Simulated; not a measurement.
HfO₂ (Pnma, No. 62, 12 atoms in the cell; start mp-741; a measured phase of this formula has another space group) was calculated with dielectric-dependent PBEsol hybrid (PAW).

Numerical settings: plane-wave cutoff 460 eV, 4×6×4 k mesh (along the axes of the cell as run), Fermi–Dirac smearing 0.01 eV, scalar-relativistic PAW data made under PBE.

Cell (relaxed with PBEsol):

```
CELL_PARAMETERS angstrom
      5.52653     0.00000     0.00000
      0.00000     3.29380     0.00000
      0.00000     0.00000     6.45333
ATOMIC_POSITIONS crystal
  Hf 0.75314 0.25000 0.11125
  Hf 0.24686 0.75000 0.88875
  Hf 0.74686 0.75000 0.61125
  Hf 0.25314 0.25000 0.38875
  O  0.97647 0.75000 0.33948
  O  0.02353 0.25000 0.66052
  O  0.52353 0.25000 0.83948
  O  0.47647 0.75000 0.16052
  O  0.85966 0.75000 0.92541
  O  0.14034 0.25000 0.07459
  O  0.64034 0.25000 0.42541
  O  0.35966 0.75000 0.57459
```

Problem. What does this level give for the band gap?

Solution. 
- band gap = 4.86 eV (on the SCF k mesh)

Note: cell and atoms aren't relaxed at this level (largest force component 0.09 eV/Å, pressure -3.2 GPa).

Spin–orbit coupling is not included.

A start named mp-… is a Materials Project structure, which need not be a measured phase.

The program is a quantum-chemistry and plane-wave code.
